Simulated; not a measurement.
**MgSe: stress against strain**

MgSe (rock salt, Fm-3m, 19.588 Å³/atom at rest) under an equal strain ε in the (001) plane with the normal axis free, as in a coherent film. LDA in a plane-wave DFT program (PAW, default set), 420 eV, 11×11×11 Γ-centred mesh, Fermi-Dirac smearing 0.05 eV; ions are relaxed within the symmetry of each cell. Stress is positive for a compressed cell.

Here s stands for strain and y for stress xx.

```
strain (%)  stress xx (GPa)
----------  ---------------
-1.50                  2.52
-1.00                  1.63
-0.50                  0.79
0.00                   0.00
0.50                  -0.74
1.00                  -1.43
1.50                  -2.08
3.00                      ?
```

Question: Fit y against s with a straight line, and predict the withheld value at s = 3.00.

Answer: Means: s 0, y 0.099. About the means, the sum of products is -10.725 and the sum of squares of s is 7.0000; the slope is their ratio. Least squares gives y = 0.099 - 1.5321·s. Residuals (row less fit): 0.123, -0.001, -0.075, -0.099, -0.073, 0.003, 0.119; standard error 0.100 (degrees of freedom: 5). The slope gives the biaxial elastic modulus of this plane = 153 ± 4 GPa. At the withheld row, y = 0.099 - 1.5321 × 3.0 = -4.497 GPa. The calculation gives -3.77 GPa, 0.727 GPa above the prediction (11.6 % of the range of y with the withheld value included). The row lies outside the fitted rows, so this is an extrapolation. From the scatter of the fitted rows alone, a prediction at this place has a standard error of 0.156 GPa, so the miss is 4.7 times that.

One order more, fitted to all 13 runs of the series, follows each within 0.03, so the miss is the next term of a smooth law. Rows are the converged runs of the series near zero and its far end; series whose fitted rows scatter by over a few per cent of the range, as at a crossing or softening among them, aren't shown in this form. Most that stay on the fit to the last digits aren't either.
